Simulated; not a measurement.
# Worked example: self-consistent single point of ScAu4 (I4/m, 5 atoms in the cell) in the unnamed code

Method of the run: PBEsol, PAW files made with PBE (plane waves; the unnamed code).

Input:

Unnamed-code input:
```yaml
crystal:
  lattice:
    - [-3.304730, 3.304730, 2.033000]
    - [3.304730, -3.304730, 2.033000]
    - [3.304730, 3.304730, -2.033000]
  atoms:
    - { symbol: Sc, position_ang: [0.000000, 0.000000, 0.000000] }
    - { symbol: Au, position_ang: [0.676478, 1.964199, 2.033000] }
    - { symbol: Au, position_ang: [2.628252, 1.340531, 0.000000] }
    - { symbol: Au, position_ang: [1.340531, 3.981208, -0.000000] }
    - { symbol: Au, position_ang: [1.964199, -0.676478, 2.033000] }
kpoints:
  mp_grid: { grid: [6, 6, 6] }
hamiltonian:
  xc: pbesol
  pseudopotentials: { paw: { folder: ./paw }, kind: paw }
scf:
  occupations: { method: fermi_dirac, width: 0.0073 Ry }
output:
  forces: true
  eigenvalues: true
  stress: true
```

The program printed (abridged):

```
WARN basis.ecutwfc = 420 eV, the default
WARN dft: RAYON_NUM_THREADS=1 ignored (pool sized by the plan → 1); use --threads N
Pseudopotentials: kind: paw
Pseudopotential: Sc, paw, valence charge 11
Pseudopotential: Au, paw, valence charge 19
Crystal: 5 atoms, lattice volume = 88.812 Å³
Basis set: ecut = 420 eV, 1735 PW (Γ), exchange–correlation on 72×72×72 points (8 copies of the dense FFT grid, shifted against one another)
Bands: 53, of which v1, the nominal top of the filled ones, is band 44 counted from 1 (43 counted from 0)
Symmetry: 8 space group operations
Space group: I4/m (ITA 87), of the structure as read, at distance tolerance 4.5e-5 Å
k-points: 36 of 216
PAW frozen core: Sc, regenerated for the run's functional, and the local potential with it
PAW frozen core: Au, regenerated for the run's functional, and the local potential with it
Initial density: superposition of atomic densities (chi_scale 0.1, normalization cell, long waves kept (reshape's long-wave potential 0.00 eV rms))
Initial wavefunctions: pseudopotential atomic-orbital guess
Eigensolver: davidson
Functional: x = pbesol(κ = 0.804, μ = 0.12345679012345678), c = pbesol(β = 0.046)
SCF iter   1: F=—  HF=-54165.634667 eV  |F-HF|=—  |Δ(HF+E_count)|=         —  Δρ=3.65e-1  dr2=2.57e2  ethr=3.10e-3  ⟨swp⟩=4.8  Hψ=5477  notcnv=0  defer=1
all-band conjugate gradients solve this SCF's bands
preconditioner: auto → Kerker (q_TF=auto, 2.719 Å⁻¹)
SCF iter   2: F=—  HF=-54155.520385 eV  |F-HF|=—  |Δ(HF+E_count)|=    1.01e1  Δρ=1.68e-1  dr2=6.16e1  ethr=3.10e-3  ⟨swp⟩=2.6  Hψ=3398  notcnv=0  defer=20
SCF iter   3: F=—  HF=-54151.339358 eV  |F-HF|=—  |Δ(HF+E_count)|=    4.18e0  Δρ=7.92e-2  dr2=1.37e1  ethr=3.10e-3  ⟨swp⟩=3.0  Hψ=3181  notcnv=0  defer=20
SCF iter   4: F=—  HF=-54150.285986 eV  |F-HF|=—  |Δ(HF+E_count)|=    1.05e0  Δρ=4.50e-2  dr2=4.22e0  ethr=3.10e-3  ⟨swp⟩=2.1  Hψ=2439  notcnv=0  defer=17
SCF iter   5: F=—  HF=-54149.760671 eV  |F-HF|=—  |Δ(HF+E_count)|=   5.25e-1  Δρ=1.88e-2  dr2=6.58e-1  ethr=3.10e-3  ⟨swp⟩=2.1  Hψ=2270  notcnv=0  defer=17
SCF iter   6: F=—  HF=-54149.651023 eV  |F-HF|=—  |Δ(HF+E_count)|=   1.10e-1  Δρ=6.69e-3  dr2=7.50e-2  ethr=7.56e-4  ⟨swp⟩=2.3  Hψ=2543  notcnv=0  defer=17
SCF iter   7: F=—  HF=-54149.636969 eV  |F-HF|=—  |Δ(HF+E_count)|=   1.41e-2  Δρ=2.18e-3  dr2=7.24e-3  ethr=8.63e-5  ⟨swp⟩=2.0  Hψ=2200  notcnv=0  defer=17
SCF iter   8: F=—  HF=-54149.635331 eV  |F-HF|=—  |Δ(HF+E_count)|=   1.64e-3  Δρ=1.51e-4  dr2=1.71e-5  ethr=8.33e-6  ⟨swp⟩=2.1  Hψ=2842  notcnv=0  defer=17
SCF iter   9: F=—  HF=-54149.635338 eV  |F-HF|=—  |Δ(HF+E_count)|=   7.05e-6  Δρ=7.30e-5  dr2=7.49e-6  ethr=1.97e-8  ⟨swp⟩=2.0  Hψ=2919  notcnv=0  defer=17
SCF iter  10: F=—  HF=-54149.635337 eV  |F-HF|=—  |Δ(HF+E_count)|=   1.27e-6  Δρ=1.79e-5  dr2=5.76e-7  ethr=8.61e-9  ⟨swp⟩=1.9  Hψ=2229  notcnv=0  defer=17
SCF iter  11: F=-54149.635337 eV  HF=-54149.635337 eV  |F-HF|=2.42e-9  |Δ(HF+E_count)|=   1.10e-7  Δρ=2.38e-6  dr2=5.30e-9  ethr=1.15e-10  ⟨swp⟩=8.2  Hψ=7444  notcnv=0
SCF 1 converged in 11 iterations: F = -54149.635337 eV  dr2 = 5.30e-9
SCF converged after 11 iterations
Free energy (F): -54149.635337 eV
Harris-Foulkes:  -54149.635337 eV  (|F-HF|=2.42e-9)
Internal energy: -54149.576967 eV  (E = F + TS)
E sigma→0 (E₀):  -54149.606152 eV
Entropy (-TS):   -0.058370 eV (-11.674 meV/atom)
Fermi energy:    18.372682 eV
--- Per-component energies (eV) ---
  E_band       = -1092.953657
  E_kinetic    = 2515.586163
  E_local      = -8115.564356  (includes V_loc(G=0)·N_el)
  E_nonlocal   = 543.683291
  E_hartree    = 3437.804562
  E_xc         = -942.875647
  E_vxc        = -1151.112615  (∫ρ·V_xc dr)
  E_paw        = -39325.208154  (= ΣΔE_a)
  E_vpaw       = -1761.157342  (= ΣTr[D̂ρ^β])
  E_aug_tail   = 0.006489  (compensation charges beyond the density's cutoff)
  E_ewald      = -12264.376446
  E_core_change = 1.367133  (= ΣΔE_core)
  E_smearing   = -0.058370  (= −TS)
  E_closure    = -0.000000  (closes the sum)
  Σ components = -54149.635337   (vs F -54149.635337, Δ=0.00e0)
--- Forces (eV/Å), atoms counted from 1 ---
  atom   1  Sc    -0.00000000     0.00000000     0.00000000
  atom   2  Au    -0.01652208     0.00730204     0.00000000
  atom   3  Au     0.01652208    -0.00730204     0.00000000
  atom   4  Au    -0.00730204    -0.01652208     0.00000000
  atom   5  Au     0.00730204     0.01652208     0.00000000
  max |Σ_I F_I| component: 7.89e-31 eV/Å
--- Stress (GPa, compression-positive) ---
       -4.391646      -0.000000       0.000000
        0.000000      -4.391646       0.000000
       -0.000000       0.000000      -4.355667
  P = ⅓ Tr σ = -4.3797 GPa (-43.797 kbar)
  The stress holds the Pulay correction. Without it, at fixed plane waves, as pw.x and ABINIT print it: P = -4.4170 GPa
--- Band table (eV; the first three rows and the last of 36) ---
  k-point 0: bands = ["-87.4996", "-87.4907", "-87.4902", "-87.4902", "-38.8513", "-38.8326", "-38.8265", "-38.8265", "-38.8135", "-38.8135", "-38.8006", "-38.7782", "-38.7595", "-38.7288", "-38.7088", "-38.7088", "-31.2387", "-9.9755", "-9.9755", [...]
  k-point 1: bands = ["-87.4991", "-87.4917", "-87.4901", "-87.4898", "-38.8528", "-38.8326", "-38.8312", "-38.8240", "-38.8166", "-38.8135", "-38.7876", "-38.7747", "-38.7596", "-38.7310", "-38.7157", "-38.7089", "-31.2385", "-9.9768", "-9.9751", [...]
  k-point 2: bands = ["-87.4978", "-87.4934", "-87.4899", "-87.4896", "-38.8577", "-38.8395", "-38.8343", "-38.8186", "-38.8137", "-38.8059", "-38.7709", "-38.7691", "-38.7594", "-38.7373", "-38.7332", "-38.7092", "-31.2382", "-9.9796", "-9.9743", [...]
  k-point 35: bands = ["-87.4941", "-87.4941", "-87.4927", "-87.4898", "-38.8602", "-38.8530", "-38.8210", "-38.8210", "-38.7994", "-38.7725", "-38.7681", "-38.7617", "-38.7617", "-38.7571", "-38.7571", "-38.7163", "-31.2372", "-9.9791", "-9.9791", [...]
```

The run converged in 11 iterations.

The starting cell comes from a database of computed structures (which also holds hypothetical and non-ambient phases and stackings), without a prior relaxation at this level. Spin-orbit coupling is off. With a pressure of about -4 GPa the cell is away from its equilibrium volume at this level. The unnamed code's pressure includes its estimate of the finite-basis (Pulay) stress.
